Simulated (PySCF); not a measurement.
PySCF 2.14.0, R2SCAN/def2-svp, df: Al2(mu-H)2(Br)4 ([Br][AlH][Br].[Br][AlH][Br]), 8 atoms. The geometry is a generated start, not checked to be a minimum at this level.

```json
{
  "task": "energy",
  "method": "r2scan",
  "basis": "def2-svp",
  "two_electron_scheme": "density fitting",
  "mol.max_memory": "3000 MB",
  "mf.max_cycle": "100",
  "mf.conv_tol": "1e-09 (default)",
  "mf.grids.level": "3 (default)",
  "basis_functions": "174",
  "grid_points": "139672"
}
```

```xyz
8

Al     1.3416    -0.0182    -0.0028
Al    -1.3374     0.0186     0.0013
H     -0.0080     1.1901     0.0065
Br     2.2063     0.0006     2.0462
Br     2.1809    -0.0125    -2.0667
H      0.0045    -1.1819     0.0096
Br    -2.1944     0.0007     2.0563
Br    -2.1935     0.0026    -2.0504
```

With the defaults (mf.diis = true, mf.DIIS = CDIIS, mf.diis_damp = 0, mf.level_shift = 0, newton = off, mf.init_guess = minao, mf.diis_space = 8) it converges in 10 Fock builds. One run each on 2 threads, 1 BLAS thread, with these changes:
- mf.diis = false
- mf.DIIS = EDIIS
- mf.DIIS = ADIIS
- mf.init_guess = 1e
- mf.level_shift = 0.3 Hartree
- mf.diis_space = 12
- mf.level_shift = 0.1 Hartree
- mf.diis_damp = 0.3
- newton = Hessian by the SCF's own integrals

Problem. Which runs fail or end elsewhere than the default run?

Solution. No convergence: mf.diis = false (the run ends without SCF convergence in 100 cycles). The rest reach the solution of the defaults.

| setting | Fock builds | end |
|---|---|---|
| the defaults | 10 | same solution |
| mf.diis_damp = 0.3 | 10 | same solution |
| mf.diis_space = 12 | 10 | same solution |
| mf.level_shift = 0.1 Hartree | 11 | same solution |
| mf.level_shift = 0.3 Hartree | 15 | same solution |
| mf.DIIS = ADIIS | 18 | same solution |
| mf.init_guess = 1e | 20 | same solution |
| newton = Hessian by the SCF's own integrals | 22 | same solution |
| mf.DIIS = EDIIS | 90 | same solution |
| mf.diis = false | 101 | no convergence |

Under newton the count holds the products with the orbital Hessian.
